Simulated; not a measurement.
Results of PBE-D3(BJ) (PAW) for MgCO3 (R-3c, No. 167).

Numerical settings: plane-wave cutoff 500 eV, scalar-relativistic PAW data made under PBE.

Computed at the level's own relaxed cell.

Predict the volume per atom, lattice parameter a and c axis length.


- volume per atom = 9.43 Å³/atom
- lattice parameter a = 4.662 Å
- c axis length = 15.022 Å

Static lattice: no zero-point or thermal effects.
